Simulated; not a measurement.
Start of a relaxation of Ga(As,Sb) alloy cell Ga8As5Sb3 (zinc blende start), prepared with a machine-learned potential:

```yaml
crystal:
  lattice:
    - [-5.92565, 5.92626, 5.92573]
    - [5.92565, -5.92626, 5.92573]
    - [5.92565, 5.92626, -5.92573]
  atoms:
    - { symbol: Ga, position: [0.00055, 0.25882, 0.74931] }
    - { symbol: Ga, position: [0.99945, 0.49876, 0.50828] }
    - { symbol: Ga, position: [0.99961, 0.75880, 0.26035] }
    - { symbol: Ga, position: [0.24845, 0.98926, 0.73965] }
    - { symbol: Ga, position: [0.00039, 0.01074, 0.00919] }
    - { symbol: Ga, position: [0.24049, 0.24118, 0.49173] }
    - { symbol: Ga, position: [0.25952, 0.50124, 0.25069] }
    - { symbol: Ga, position: [0.50055, 0.75883, 0.74931] }
    - { symbol: Ga, position: [0.25155, 0.74120, 0.99081] }
    - { symbol: Ga, position: [0.49945, 0.99876, 0.50827] }
    - { symbol: Ga, position: [0.49961, 0.25879, 0.26035] }
    - { symbol: Ga, position: [0.74845, 0.48926, 0.73965] }
    - { symbol: Ga, position: [0.50039, 0.51074, 0.00919] }
    - { symbol: Ga, position: [0.74048, 0.74118, 0.49173] }
    - { symbol: Ga, position: [0.75952, 0.00124, 0.25069] }
    - { symbol: Ga, position: [0.75155, 0.24121, 0.99081] }
    - { symbol: As, position: [0.24782, 0.49782, 0.00000] }
    - { symbol: As, position: [0.25000, 0.74689, 0.74689] }
    - { symbol: As, position: [0.25218, 0.00218, 0.50000] }
    - { symbol: Sb, position: [0.50000, 0.25000, 0.00000] }
    - { symbol: As, position: [0.25000, 0.25311, 0.25311] }
    - { symbol: Sb, position: [0.49644, 0.50000, 0.74644] }
    - { symbol: As, position: [0.50000, 0.75000, 0.50000] }
    - { symbol: As, position: [0.74782, 0.99782, 0.00000] }
    - { symbol: Sb, position: [0.50356, 0.00000, 0.25356] }
    - { symbol: As, position: [0.75000, 0.24689, 0.74689] }
    - { symbol: As, position: [0.75218, 0.50218, 0.50000] }
    - { symbol: Sb, position: [0.00000, 0.75000, 0.00000] }
    - { symbol: As, position: [0.75000, 0.75311, 0.25311] }
    - { symbol: Sb, position: [0.99644, 0.00000, 0.74644] }
    - { symbol: As, position: [0.00000, 0.25000, 0.50000] }
    - { symbol: Sb, position: [0.00356, 0.50000, 0.25356] }
```

These are PBE (plane waves to 420 eV, PAW) values and carry that method's errors. Spin–orbit coupling is left out. Its k-point mesh 3×3×3, Fermi–Dirac width 0.01 eV.

Held fixed: nothing of the cell; free forces relaxed under 0.03 eV/Å.

Task: What does it relax into, and how much energy is released?

Result: The energy falls by 0.034 eV, and the end has space group C222, which the start had and the run cannot lower.

```yaml
crystal:
  lattice:
    - [-5.93293, 5.92211, 5.92429]
    - [5.93293, -5.92211, 5.92429]
    - [5.93293, 5.92211, -5.92429]
  atoms:
    - { symbol: Ga, position: [0.00154, 0.25855, 0.74769] }
    - { symbol: Ga, position: [0.99846, 0.49615, 0.50701] }
    - { symbol: Ga, position: [0.99825, 0.75810, 0.26071] }
    - { symbol: Ga, position: [0.24740, 0.98755, 0.73929] }
    - { symbol: Ga, position: [0.00175, 0.01245, 0.00985] }
    - { symbol: Ga, position: [0.23914, 0.24145, 0.49299] }
    - { symbol: Ga, position: [0.26086, 0.50385, 0.25231] }
    - { symbol: Ga, position: [0.50154, 0.75855, 0.74769] }
    - { symbol: Ga, position: [0.25260, 0.74190, 0.99015] }
    - { symbol: Ga, position: [0.49846, 0.99615, 0.50701] }
    - { symbol: Ga, position: [0.49825, 0.25810, 0.26071] }
    - { symbol: Ga, position: [0.74740, 0.48755, 0.73929] }
    - { symbol: Ga, position: [0.50175, 0.51245, 0.00985] }
    - { symbol: Ga, position: [0.73914, 0.74145, 0.49299] }
    - { symbol: Ga, position: [0.76086, 0.00385, 0.25231] }
    - { symbol: Ga, position: [0.75260, 0.24190, 0.99015] }
    - { symbol: As, position: [0.25056, 0.50056, 0.00000] }
    - { symbol: As, position: [0.25000, 0.74507, 0.74507] }
    - { symbol: As, position: [0.24944, 0.99944, 0.50000] }
    - { symbol: Sb, position: [0.50000, 0.25000, 0.00000] }
    - { symbol: As, position: [0.25000, 0.25493, 0.25493] }
    - { symbol: Sb, position: [0.49758, 0.50000, 0.74758] }
    - { symbol: As, position: [0.50000, 0.75000, 0.50000] }
    - { symbol: As, position: [0.75056, 0.00056, 0.00000] }
    - { symbol: Sb, position: [0.50242, 0.00000, 0.25242] }
    - { symbol: As, position: [0.75000, 0.24507, 0.74507] }
    - { symbol: As, position: [0.74944, 0.49944, 0.50000] }
    - { symbol: Sb, position: [0.00000, 0.75000, 0.00000] }
    - { symbol: As, position: [0.75000, 0.75493, 0.25493] }
    - { symbol: Sb, position: [0.99758, 0.00000, 0.74758] }
    - { symbol: As, position: [0.00000, 0.25000, 0.50000] }
    - { symbol: Sb, position: [0.00242, 0.50000, 0.25242] }
```
